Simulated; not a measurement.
Base system: GaN in the wurtzite structure (space group P6_3mc, No. 186; a = 3.2186 Å, c = 5.2435 Å). Axes: x lies along a and z along c of the hexagonal cell.

Method: PBE, PAW, 420 eV (no spin-orbit coupling), earlier PAW set.

Strains are applied to the cell and any free atomic positions relax; under biaxial strain the out-of-plane vector relaxes too; under stress the whole cell relaxes.

One change was made to it. Results:

| quantity | base | after |
|---|---|---|
| band gap | 1.71 eV | 1.56 eV |
| valence-band top at Γ (three highest levels, from the VBM) | 0.00, 0.00, -0.04 eV | 0.00, -0.17, -0.26 eV |

Question: What was done to the base?
(A) tensor shear ε_xy = −2.34 %
(B) biaxial strain −3.37 %, plane normal [001], relaxed out of plane
(C) isotropic strain −0.87 %
(D) uniaxial stress, 2 GPa tension along x
(E) biaxial strain +0.95 %, plane normal [001], relaxed out of plane

Answer: A, tensor shear ε_xy = −2.34 %. For comparison, the band gap in the other runs: biaxial strain −3.37 %, plane normal [001], relaxed out of plane gives 1.80 eV; isotropic strain −0.87 % gives 1.88 eV; biaxial strain +0.95 %, plane normal [001], relaxed out of plane gives 1.62 eV; uniaxial stress, 2 GPa tension along x gives 1.67 eV.

Stability under load was not tested beyond the relaxation.
